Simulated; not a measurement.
## A computed series for Ba: response to strain

The parent structure is Ba in the bcc (W type) structure (space group Im-3m, No. 229; a = 5.024 Å; relaxed with 0.1 eV smearing). Axes: x, y, z lie along the cube axes.

Strains are applied to the cell and any free atomic positions relax.

The values are results of PBE (PAW, no spin-orbit coupling), not measurements.

Notes on the quantities. energy relative to the base: free energy F.

| variant | shortest interatomic distance | energy relative to the base |
|---|---|---|
| base | 4.351 Å | 0 meV/atom |
| tensor shear ε_xy = +1.14 % | 4.318 Å | +1.0 meV/atom |
| tensor shear ε_xy = +0.57 % | 4.335 Å | +0.3 meV/atom |
| tensor shear ε_xy = +1.71 % | 4.302 Å | +2.4 meV/atom |
| tensor shear ε_xy = +0.86 % | 4.326 Å | +0.6 meV/atom |
| tensor shear ε_xy = +2.00 % | 4.293 Å | +3.2 meV/atom |
| tensor shear ε_xy = +0.29 % | 4.343 Å | +0.1 meV/atom |
| tensor shear ε_xy = +1.43 % | 4.310 Å | +1.6 meV/atom |

No phonon test of stability was made.
